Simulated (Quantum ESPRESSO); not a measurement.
Output of a Quantum ESPRESSO run (abridged):

```
     G-vector sticks info
     --------------------
     sticks:   dense  smooth     PW     G-vecs:    dense   smooth      PW
     Sum         595     475    151                37757    26947    4493

     bravais-lattice index     =            4
     lattice parameter (alat)  =       6.5760  a.u.
     unit-cell volume          =     790.7359 (a.u.)^3
     number of atoms/cell      =            4
     number of atomic types    =            1
     number of electrons       =        52.00
     number of Kohn-Sham states=           31
     kinetic-energy cutoff     =      40.0000  Ry
     charge density cutoff     =     200.0000  Ry
     scf convergence threshold =      1.0E-09
     mixing beta               =       0.3000
     number of iterations used =            8  plain     mixing
     Exchange-correlation= SLA  PW   PBE  PBE
                           (   1   4   3   4   0   0   0)

     crystal axes: (cart. coord. in units of alat)
               a(1) = (   1.000000   0.000000   0.000000 )
               a(2) = (  -0.500000   0.866025   0.000000 )
               a(3) = (   0.000000   0.000000   3.210817 )

     reciprocal axes: (cart. coord. in units 2 pi/alat)
               b(1) = (  1.000000  0.577350 -0.000000 )
               b(2) = (  0.000000  1.154701  0.000000 )
               b(3) = (  0.000000 -0.000000  0.311447 )

     ./tl_pbe_v1.2.uspp.F.UPF
     Pseudo is Ultrasoft + core correction, Zval = 13.0
     Using radial grid of  899 points,  6 beta functions with:
     Q(r) pseudized with  6 coefficients,  rinner =    1.100   1.100   1.100
                                                       1.100   1.100

     atomic species   valence    mass     pseudopotential
     Tl               13.00   204.38000     Tl( 1.00)

     24 Sym. Ops., with inversion, found (12 have fractional translation)

   Cartesian axes

     site n.     atom                  positions (alat units)
         1        Tl     tau(   1) = (   0.0000000   0.0000000   0.0000000  )
         2        Tl     tau(   2) = (   0.0000000   0.0000000   1.6054084  )
         3        Tl     tau(   3) = (   0.0000000   0.5773503   0.8027042  )
         4        Tl     tau(   4) = (   0.5000000   0.2886751   2.4081126  )

     number of k points=    32  Marzari-Vanderbilt smearing, width (Ry)=  0.0200
                       cart. coord. in units 2pi/alat
        k(    1) = (   0.0000000   0.0000000   0.0000000), wk =   0.0055096
        k(    2) = (   0.0000000   0.0000000   0.1038157), wk =   0.0110193
        k(    3) = (   0.0000000   0.1049728   0.0000000), wk =   0.0330579
   [... 29 lines left out ...]

     Dense  grid:    37757 G-vectors     FFT dimensions: (  30,  30,  96)

     Smooth grid:    26947 G-vectors     FFT dimensions: (  27,  27,  90)

     Initial potential from superposition of free atoms

     starting charge      51.9805, renormalised to      52.0000

     negative rho (up, down):  2.093E-01 0.000E+00

     Self-consistent Calculation

     iteration #  1     ecut=    40.00 Ry     beta= 0.30
     Davidson diagonalization with overlap
     ethr =  1.00E-02,  avg # of iterations =  2.2

     Threshold (ethr) on eigenvalues was too large:
     Diagonalizing with lowered threshold

     Davidson diagonalization with overlap
     ethr =  3.78E-05,  avg # of iterations =  6.8

     negative rho (up, down):  2.100E-01 0.000E+00

     total energy              =    -579.84844255 Ry
     estimated scf accuracy    <       0.02145989 Ry

     iteration #  2     ecut=    40.00 Ry     beta= 0.30
     Davidson diagonalization with overlap
     ethr =  4.13E-05,  avg # of iterations =  1.8

     negative rho (up, down):  2.118E-01 0.000E+00

     total energy              =    -579.84777595 Ry
     estimated scf accuracy    <       0.00539424 Ry

     iteration #  3     ecut=    40.00 Ry     beta= 0.30
     Davidson diagonalization with overlap
     ethr =  1.04E-05,  avg # of iterations =  3.7

     negative rho (up, down):  2.129E-01 0.000E+00

     total energy              =    -579.84924916 Ry
     estimated scf accuracy    <       0.00028891 Ry

   [... 5 blocks of this kind left out ...]

     iteration #  9     ecut=    40.00 Ry     beta= 0.30
     Davidson diagonalization with overlap
     ethr =  1.27E-10,  avg # of iterations =  3.0

     negative rho (up, down):  2.137E-01 0.000E+00

     total energy              =    -579.84946364 Ry
     estimated scf accuracy    <          2.4E-09 Ry

     iteration # 10     ecut=    40.00 Ry     beta= 0.30
     Davidson diagonalization with overlap
     ethr =  4.70E-12,  avg # of iterations =  7.2

     negative rho (up, down):  2.137E-01 0.000E+00

     End of self-consistent calculation

          k = 0.0000 0.0000 0.0000 (  3403 PWs)   bands (ev):

    -1.3652  -1.2470  -1.2377  -1.1936  -1.1936  -1.1773  -1.1773  -1.1629
    -1.1211  -1.1211  -1.1145  -1.1145  -0.9800  -0.9800  -0.8692  -0.8692
    -0.8201  -0.8201  -0.6948  -0.6948   0.5095   1.8949   1.9049   5.2276
     7.6384  13.6055  13.6164  18.2506  18.2506  19.2034  19.2048

          k = 0.0000 0.0000 0.1038 (  3420 PWs)   bands (ev):

    -1.3482  -1.3019  -1.1932  -1.1778  -1.1778  -1.1679  -1.1654  -1.1654
    -1.1410  -1.1410  -1.1345  -1.1345  -0.9556  -0.9556  -0.9090  -0.9090
    -0.7719  -0.7719  -0.7165  -0.7165   0.6583   1.1177   2.9887   4.3018
     8.8611  11.0610  16.3834  18.3725  18.3725  18.7151  18.7152

   [... 30 blocks of this kind left out ...]

     the Fermi energy is    10.3429 ev

!    total energy              =    -579.84946365 Ry
     estimated scf accuracy    <          9.4E-11 Ry
     smearing contrib. (-TS)   =       0.00139983 Ry
     internal energy E=F+TS    =    -579.85086348 Ry

     The total energy is F=E-TS. E is the sum of the following terms:
     one-electron contribution =     -81.50666703 Ry
     hartree contribution      =      85.20125840 Ry
     xc contribution           =    -248.39866716 Ry
     ewald contribution        =    -335.14678769 Ry

     convergence has been achieved in  10 iterations

     negative rho (up, down):  2.137E-01 0.000E+00

     Forces acting on atoms (cartesian axes, Ry/au):

     atom    1 type  1   force =    -0.00000000   -0.00000000    0.00000000
   [... zero for the other atoms too ...]

     Total force =     0.000000     Total SCF correction =     0.000000

     negative rho (up, down):  2.137E-01 0.000E+00
          total   stress  (Ry/bohr**3)                   (kbar)     P=        3.68
   0.00001665   0.00000000   0.00000000            2.45        0.00        0.00
   0.00000000   0.00001665  -0.00000000            0.00        2.45       -0.00
   0.00000000  -0.00000000   0.00004172            0.00       -0.00        6.14

   JOB DONE.
```

What input produced this log?

Other spellings and defaults could give the same log, and not every line can be read from it. The input that was run (DFT, PBE, plane waves, GBRV 1.5 ultrasoft (PBE) pseudopotentials):

```fortran
&control
   calculation = 'scf'
   outdir = './work'
   pseudo_dir = './'
   tprnfor = .true.
   tstress = .true.
/
&system
   ibrav = 4
   A = 3.4798690255
   C = 11.1732220000
   nat = 4
   ntyp = 1
   ecutwfc = 40
   ecutrho = 200
   occupations = 'smearing'
   smearing = 'marzari-vanderbilt'
   degauss = 0.019992
/
&electrons
   conv_thr = 1.0d-9
   mixing_beta = 0.3
/
ATOMIC_SPECIES
Tl   204.3800  tl_pbe_v1.2.uspp.F.UPF
ATOMIC_POSITIONS angstrom
Tl    0.0000000000    0.0000000000    0.0000000000
Tl    0.0000000000    0.0000000000    5.5866110000
Tl    0.0000000000    2.0091033186    2.7933055000
Tl    1.7399345128    1.0045516593    8.3799165000
K_POINTS automatic
11 11 3  0 0 0
```

The starting cell comes from a database of computed structures (which also holds hypothetical and non-ambient phases and stackings), without a prior relaxation at this level. Its lattice was rescaled by a random factor within 2.5 % of one.
